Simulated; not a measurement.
Start of a relaxation of Hf-slab on GaN-ML (a run towards one local minimum of the spacing) (facing Hf atop Ga, held by symmetry; GaN-ML a predicted or substrate-bound sheet, here free; layers strained to one cell):

```
CELL_PARAMETERS angstrom
      3.20705     0.00000     0.00000
     -1.60352     2.77738     0.00000
      0.00000     0.00000    28.60000
ATOMIC_POSITIONS crystal
  Ga 0.33333 0.66667 0.31469
  N  0.66666 0.33333 0.31469
  Hf 0.33333 0.66667 0.42308
  Hf 0.66666 0.33333 0.51049
  Hf 0.33333 0.66667 0.59790
  Hf 0.66666 0.33333 0.68531
```

All values below come from PBE+D3(BJ) (plane waves to 420 eV, PAW). Spin–orbit coupling is left out. Its k-point mesh 15×15×1, Fermi–Dirac width 0.05 eV. A dipole correction is on.

Held fixed: the whole cell; x and y of atoms 5, 6 are held; free forces relaxed under 0.012 eV/Å.

Question: What does it relax into, and how much energy is released?

Answer: The energy falls by 0.191 eV, and the end has space group P3m1, which the start had and the run cannot lower; the largest move of an atom within the cell is 0.232 Å (N2).

```
CELL_PARAMETERS angstrom
      3.20705     0.00000     0.00000
     -1.60352     2.77738     0.00000
      0.00000     0.00000    28.60000
ATOMIC_POSITIONS crystal
  Ga 0.33333 0.66667 0.30901
  N  0.66667 0.33333 0.30658
  Hf 0.33333 0.66667 0.43013
  Hf 0.66667 0.33333 0.51184
  Hf 0.33333 0.66667 0.60331
  Hf 0.66667 0.33333 0.68529
```
